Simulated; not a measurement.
The reference is ZrO₂ in the fluorite structure (space group Fm-3m, No. 225; a = 5.116 Å).

Structures relaxed with the program, PBE, PAW, cutoff 420 eV, spin-orbit coupling left out.

Base:

Simulated powder pattern, Cu Kα1, λ = 1.54056 Å (kinematic, ideal powder, no thermal factors, no anomalous dispersion; the 10 strongest lines at most, above 2 %, up to 2θ = 90°):

```json
[
 {"2θ (°)": "30.23", "I/Imax (%)": "100", "hkl": "(111)"},
 {"2θ (°)": "35.05", "I/Imax (%)": "21", "hkl": "(200)"},
 {"2θ (°)": "50.41", "I/Imax (%)": "61", "hkl": "(220)"},
 {"2θ (°)": "59.92", "I/Imax (%)": "42", "hkl": "(311)"},
 {"2θ (°)": "62.88", "I/Imax (%)": "6.2", "hkl": "(222)"},
 {"2θ (°)": "74.06", "I/Imax (%)": "8.8", "hkl": "(400)"},
 {"2θ (°)": "82.04", "I/Imax (%)": "17", "hkl": "(331)"},
 {"2θ (°)": "84.65", "I/Imax (%)": "9.2", "hkl": "(420)"}
]
```

The change: full substitution O → Se; the structure is relaxed again.

After the change:

Simulated powder pattern, Cu Kα1, λ = 1.54056 Å (kinematic, ideal powder, no thermal factors, no anomalous dispersion; the 10 strongest lines at most, above 2 %, up to 2θ = 90°):

```
2θ (°)  I/Imax (%)    hkl
------  ----------  -----
23.34           34  (111)
27.01          9.4  (200)
38.57          100  (220)
45.57           17  (311)
55.69           17  (400)
61.19          6.8  (331)
69.78           34  (422)
74.71          5.1  (511)
82.68           11  (440)
87.39          5.2  (531)
```

The indices refer to each structure's own conventional cell; one index is shown for lines that coincide.

No phonon test of stability was made. As relaxed here, ZrSe2 is a hypothetical phase, not in the database extracts checked. The final runs are not spin-polarised. This is not the structure that ZrO2 has at room temperature and ambient pressure.
